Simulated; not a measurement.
Substrate model: Si(111) 1x1 surface, 6 top atoms, 3 bilayers, bottom bilayer H-capped and fixed, every top atom capped by H; cell 11.5 x 6.6 Å; about 7 Å thick over its heavy atoms, 18 atoms held. Calculation: PBE-D3(BJ) (plane waves to 420 eV, PAW). Sampling: 1x2x1 k points. The slab states were run without spin polarisation. Results hold for this slab, coverage and mesh. Energies are static: no zero-point or thermal part. Relaxed states are local minima reached from one prepared geometry each.

One HCl a cell is brought to the product of an earlier step (HCl adds across Si-Si bond number 1 of a surface Si: Cl to it, H to its neighbour). Relaxed result near the molecule:

```
atom    x (Å)  y (Å)   z (Å)
------  -----  -----  ------
Si(1)   1.892  3.415   9.502
H(15)   1.850  3.324  11.009
Si(16)  3.775  0.153   9.502
Si(17)  5.749  4.187  10.082
Si(18)  5.756  1.045   8.650
Si(19)  3.805  4.559   8.817
Si(20)  5.753  1.061   6.334
H(30)   3.764  6.836  10.997
H(31)   5.746  5.409  10.961
Si(32)  7.734  0.145   9.504
Si(35)  7.697  4.552   8.816
Cl(p0)  5.738  2.698  11.552
H(p1)   5.754  2.538   8.825
Cl(q0)  2.792  5.134  13.263
H(q1)   2.470  4.293  12.326
```

Question: What is the adsorption energy against the free HCl and the slab before, and how much of it is dispersion?

Answer: -0.17 eV (negative: bound); the D3 term gives -0.16 eV of it. Its closest contact to the surface is H(q1) to H(15) at 1.75 Å.
